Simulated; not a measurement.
All numbers come from PBEsol, no spin-orbit coupling.

One of the cells below gave these results:

- Pressure = 15.3 GPa
- Band gap = zero

Cell A:

```yaml
crystal:
  lattice:
    - [0.00000, 2.95515, 2.95515]
    - [2.95515, 0.00000, 2.95515]
    - [2.95515, 2.95515, 0.00000]
  atoms:
    - { symbol: Hf, position: [0.00000, 0.00000, 0.00000] }
    - { symbol: Si, position: [0.25000, 0.25000, 0.25000] }
    - { symbol: Si, position: [0.75000, 0.75000, 0.75000] }
```

Cell B:

```yaml
crystal:
  lattice:
    - [-0.12119, 3.09148, 3.09148]
    - [2.97029, 0.00000, 2.97029]
    - [3.09148, 3.09148, -0.12119]
  atoms:
    - { symbol: Hf, position: [0.00000, 0.00000, 0.00000] }
    - { symbol: Si, position: [0.27878, 0.22122, 0.27878] }
    - { symbol: Si, position: [0.72122, 0.77878, 0.72122] }
```

Cell C:

```yaml
crystal:
  lattice:
    - [0.00000, 3.04789, 3.04789]
    - [3.04789, 0.00000, 3.04789]
    - [3.04789, 3.04789, 0.00000]
  atoms:
    - { symbol: Hf, position: [0.00000, 0.00000, 0.00000] }
    - { symbol: Si, position: [0.25000, 0.25000, 0.25000] }
    - { symbol: Si, position: [0.75000, 0.75000, 0.75000] }
```

**Question.** Which cell is it?

**Answer.** Cell A, HfSi2 (space group Fm-3m, No. 225). The others: cell B has pressure -0.2 GPa and band gap zero; cell C has pressure 4.1 GPa and band gap zero.

Relaxations can't break the symmetry they start with, and stability was not tested. All three cells are strained forms of a hypothetical fluorite-type HfSi2; the real compound is orthorhombic, of the ZrSi2 type.
